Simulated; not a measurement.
A computed series for Ta2N: element substitutions

Take Ta2N in the anti-CdI2 type structure (space group P-3m1, No. 164) as the base.

```yaml
crystal:
  lattice:
    - [3.07492, 0.00000, 0.00000]
    - [-1.53746, 2.66296, 0.00000]
    - [0.00000, 0.00000, 4.85092]
  atoms:
    - { symbol: N, position: [0.00000, 0.00000, 0.00000] }
    - { symbol: Ta, position: [0.33333, 0.66667, 0.25616] }
    - { symbol: Ta, position: [0.66667, 0.33333, 0.74384] }
```

Each row replaces one element on all its sites; cell and atoms are relaxed.

The values are results of PBE-D3(BJ), no spin-orbit coupling, not measurements.

```tsv
variant	density	shortest interatomic distance
base	15.71 g/cm³	2.167 Å
N → Sb	13.41 g/cm³	2.732 Å
N → Bi	14.87 g/cm³	2.705 Å
N → F	12.73 g/cm³	2.620 Å
```

No phonon test of stability was made. As relaxed here, Ta2Sb, Ta2Bi and Ta2F are hypothetical phases, not in the database extracts checked. All final runs are without spin polarisation. An odd electron count without spin: Ta2Sb, Ta2N, Ta2Bi and Ta2F. Ta2Sb, Ta2Bi and Ta2F kept the space group but changed shape markedly on relaxing and may have left the parent's structure type: their shortest distance is Ta–Ta, while in Ta2N it is Ta–N. Ta2F has a high density of states at the Fermi level and may be magnetic at this level.
